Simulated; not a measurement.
# ZrS2, response to strain

Consider ZrS2 in the CdI2 type structure (space group P-3m1, No. 164; layered, stacked along the Cartesian z axis).

```yaml
crystal:
  lattice:
    - [3.63482, 0.00000, 0.00000]
    - [-1.81741, 3.14785, 0.00000]
    - [0.00000, 0.00000, 5.71960]
  atoms:
    - { symbol: Zr, position: [0.00000, 0.00000, 0.00000] }
    - { symbol: S, position: [0.33333, 0.66667, 0.25534] }
    - { symbol: S, position: [0.66667, 0.33333, 0.74466] }
```

Cartesian axes are those of the cell as printed.

Strains are applied to the cell and any free atomic positions relax.

The values are results of PBE-D3(BJ), PAW, 420 eV (spin-orbit coupling left out), not measurements.

Candidates:
(a) uniaxial strain ε_zz = −3.00 %
(b) uniaxial strain ε_zz = +2.00 %
(c) uniaxial strain ε_zz = −2.50 %
(d) uniaxial strain ε_zz = +1.00 %

Base values:

```
Property    Value
--------  -------
Band gap  0.66 eV
```

### Question
Order them by band gap, highest first.

### Answer
(b) uniaxial strain ε_zz = +2.00 % (0.77 eV), (d) uniaxial strain ε_zz = +1.00 % (0.71 eV), (c) uniaxial strain ε_zz = −2.50 % (0.52 eV), (a) uniaxial strain ε_zz = −3.00 % (0.49 eV)

Stability against distortions was not tested.
